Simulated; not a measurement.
SiC under load (space group P6_3mc), the program with PBEsol with spin-orbit coupling, rigid bands. Condition of this run: biaxial stress xx = yy = -1 GPa (compression positive) (the target of the relaxation). Band gap 2.14 eV, N_c = 1.08e19 cm⁻³ and N_v = 6.62e19 cm⁻³ at 300 K, conductivity masses along z (a = (3.08, 0.00, 0.00) Å; b = (-1.54, 2.67, 0.00) Å; c = (0.00, 0.00, 5.05) Å) of 0.264 mₑ (electrons) and 1.46 mₑ (holes). Take k_BT = 0.02585 eV.

Q: Find the intrinsic carrier density and the intrinsic Fermi level.

A: n_i = √(N_c N_v) exp(−E_g/2k_BT) = 2.67e19 × exp(−41.39) = 2.8e1 cm⁻³. The level lies (k_BT/2) ln(N_v/N_c) = 23 meV from mid-gap (positive towards the conduction band). Each 0.1 eV added to the gap lowers n_i by a factor of 6.9.

Q: A film of it is 5 nm thick, with its normal along the direction named. Estimate the confinement energies in an infinite well.

A: ħ²π²/(2m t²) = 0.376 eV·nm²/(m/mₑ × t²) gives 57.0 meV for electrons and 10.3 meV for holes, so the gap would widen to about 2.21 eV. Finite barriers and nonparabolic bands lower this, and with several valleys or bands the heaviest mass along the normal sets the lowest level, not this average.

Q: What built-in voltage has an abrupt junction with N_A = 1e17 and N_D = 1e17 cm⁻³, all dopants ionised?

A: V_bi = E_g/e − (k_BT/e) ln(N_c N_v/(N_A N_D)) = 2.14 − 0.02585 × 11.18 = 1.85 V, for the computed gap.

Rigid bands with the computed gap; masses take one relaxation time for all states.
